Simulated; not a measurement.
Consider HfC in the rock salt structure (space group Fm-3m, No. 225; a = 4.651 Å; relaxed with 0.1 eV smearing). Axes: x, y, z lie along the cube axes.

Structures relaxed with PBE/PAW, no spin-orbit coupling.

Base:

Simulated powder pattern, Cu Kα, λ = 1.54184 Å (kinematic, ideal powder, no thermal factors, no anomalous dispersion; the 10 strongest lines at most, above 2 %, up to 2θ = 90°):

```tsv
2θ (°)	I/Imax (%)	hkl
33.37	100	(111)
38.72	64	(200)
55.91	44	(220)
66.69	44	(311)
70.08	15	(222)
83.05	7.3	(400)
```

It is then changed as follows: biaxial strain +3.00 %, plane normal [001], relaxed out of plane (Cartesian); in-plane vectors clamped, the third vector and the atoms free.

After the change:

Simulated powder pattern, Cu Kα, λ = 1.54184 Å (kinematic, ideal powder, no thermal factors, no anomalous dispersion; the 10 strongest lines at most, above 2 %, up to 2θ = 90°):

```json
[
 {"2θ (°)": "32.84", "I/Imax (%)": "100", "hkl": "(111)"},
 {"2θ (°)": "37.55", "I/Imax (%)": "45", "hkl": "(200)"},
 {"2θ (°)": "39.19", "I/Imax (%)": "20", "hkl": "(002)"},
 {"2θ (°)": "54.15", "I/Imax (%)": "16", "hkl": "(220)"},
 {"2θ (°)": "55.40", "I/Imax (%)": "29", "hkl": "(202)"},
 {"2θ (°)": "64.79", "I/Imax (%)": "31", "hkl": "(311)"},
 {"2θ (°)": "67.03", "I/Imax (%)": "14", "hkl": "(113)"},
 {"2θ (°)": "68.85", "I/Imax (%)": "15", "hkl": "(222)"},
 {"2θ (°)": "80.13", "I/Imax (%)": "5.1", "hkl": "(400)"},
 {"2θ (°)": "89.34", "I/Imax (%)": "6.9", "hkl": "(331)"}
]
```

The indices refer to the base's conventional cell; one index is shown for lines that coincide. The space group is now I4/mmm (No. 139).

Whether these cells are dynamically stable was not tested. The final runs are not spin-polarised.
